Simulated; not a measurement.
The parent structure is P in the black-P type structure (space group Cmce, No. 64; a = 3.302 Å, b = 10.691 Å, c = 4.467 Å; layered, stacked along the Cartesian y axis). Axes: x, y, z lie along a, b, c of the conventional cell.

Structures relaxed with r2SCAN+rVV10 (PAW; 500 eV plane waves; scalar-relativistic without spin-orbit coupling).

Base:

Simulated powder pattern, Cu Kα, λ = 1.54184 Å (kinematic, ideal powder, no thermal factors, no anomalous dispersion; the 10 strongest lines at most, above 2 %, up to 2θ = 90°):

| 2θ (°) | I/Imax (%) | hkl |
|---|---|---|
| 16.58 | 40 | (020) |
| 26.00 | 56 | (021) |
| 33.53 | 36 | (040) |
| 34.81 | 100 | (111) |
| 50.04 | 17 | (112) |
| 55.15 | 36 | (151) |
| 55.67 | 12 | (200) |
| 56.01 | 33 | (132) |
| 65.03 | 13 | (023) |
| 81.77 | 11 | (172) |

After one change:

Simulated powder pattern, Cu Kα, λ = 1.54184 Å (kinematic, ideal powder, no thermal factors, no anomalous dispersion; the 10 strongest lines at most, above 2 %, up to 2θ = 90°):

```tsv
2θ (°)	I/Imax (%)
16.68	39
26.00	58
33.72	37
34.91	100
50.01	18
55.41	36
56.01	12
56.05	33
64.81	14
82.08	11
```

Question: What was done to the base?
A. uniaxial strain ε_yy = −2.24 %
B. biaxial strain −0.56 %, plane normal [001]
C. tensor shear ε_yz = +0.69 %
D. isotropic strain −1.65 %

Answer: B, biaxial strain −0.56 %, plane normal [001]. Its volume per atom is 19.56 Å³ against 19.71 Å³, and its space group is Cmce (No. 64).

No phonon test of stability was made.
